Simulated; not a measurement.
Here is the system:

End structure of a constructed model of the (111)A surface of 3C silicon carbide, Si-terminated, (√3x√3)R30° Pb adatom at H3 (bottom of the slab: 3 H on 3 bottom sites):

```xyz
28
Lattice="4.6457 2.6822 0.0000 -4.6457 2.6822 0.0000 0.0000 0.0000 27.5000" Properties=species:S:1:pos:R:3 pbc="T T T"
C      0.0000     0.0000     9.2143
C     -1.5486     2.6822     9.2143
C      1.5486     2.6822     9.2143
Si    -1.5486     0.8941     9.8465
Si     1.5486     0.8941     9.8465
Si     0.0000     3.5763     9.8465
C     -1.5499     0.8948    11.7399
C      1.5486     0.8925    11.7399
C      0.0013     3.5770    11.7399
Si    -3.0971     1.7881    12.3795
Si     0.0000     1.7881    12.3679
Si     3.0971     1.7881    12.3679
C     -3.0971     1.7881    14.2853
C      0.0000     1.7881    14.2604
C      3.0971     1.7881    14.2604
Si    -0.0103     0.0059    14.8972
Si    -1.5383     2.6881    14.8972
Si     1.5486     2.6703    14.8972
C     -0.0218     0.0126    16.7938
C     -1.5267     2.6948    16.7938
C      1.5486     2.6570    16.7938
Si    -1.5677     0.9051    17.4349
Si     1.5486     0.8719    17.4349
Si     0.0192     3.5873    17.4349
H     -0.0011     0.0007     8.1113
H     -1.5474     2.6828     8.1113
H      1.5486     2.6809     8.1113
Pb    -3.0971     1.7881    19.6542
```

Set-up: 28 atoms, 11.3 Å thick at the start with caps and adatoms (thin: gaps and levels are the slab's own); mesh 6x6x1; 0.025 eV smearing; dipole correction on; single point; on the structure that PBE left under its start's symmetry; spin-polarised, ending with about 1.0 μB a cell; orders that need a larger cell were not tried, no spin-orbit, no U. The program's check for a lower electronic state was not made. In PBE it lies 0.12 eV a 1x1 cell over the lowest computed structure of the same composition ((√3x√3)R30° Pb adatom at T4).

Estimate the gap of the slab on its k-mesh that r2SCAN, at the PBE geometry and the start's symmetry returns for this input.

0.36 eV

What highest filled level below the top vacuum level does r2SCAN, at the PBE geometry and the start's symmetry give?

4.53 eV
